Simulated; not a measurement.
**Rh, point defects**

Take a 12-atom supercell of Rh in the fcc (Cu type) structure (space group Fm-3m, No. 225; a = 3.830 Å) at its relaxed geometry as the base.

One neutral defect a cell, atoms relaxed at fixed cell.

Level of theory: PBE, PAW, 420 eV (spin-orbit coupling left out).

| case | largest displacement of a host atom from its site in the perfect cell | pressure |
|---|---|---|
| perfect supercell | – | 0.0 GPa |
| C put on a Rh site (relaxed far off the site's centre) | 0.36 Å | -1.8 GPa |
| Li interstitial (started 1.92 Å from the nearest host atom) | 0.16 Å | 17.3 GPa |
| H interstitial (started 1.92 Å from the nearest host atom), symmetric start | 0.03 Å | 4.0 GPa |
| Bi on a Rh site, symmetric start | 0.06 Å | 13.9 GPa |
| Rh interstitial (started 1.66 Å from the nearest host atom) | [?] | [?] |

**Question.** What belongs in the blanks?

**Answer.** 
- Rh interstitial (started 1.66 Å from the nearest host atom), largest displacement of a host atom from its site in the perfect cell: 0.83 Å
- Rh interstitial (started 1.66 Å from the nearest host atom), pressure: 50.0 GPa

The cell is small, so the values are those of an ordered compound at a high defect concentration; dilute-limit values will differ. Defects with a symmetric start kept the site's symmetry and may sit on a saddle; the others started slightly shaken. All final runs are without spin polarisation.
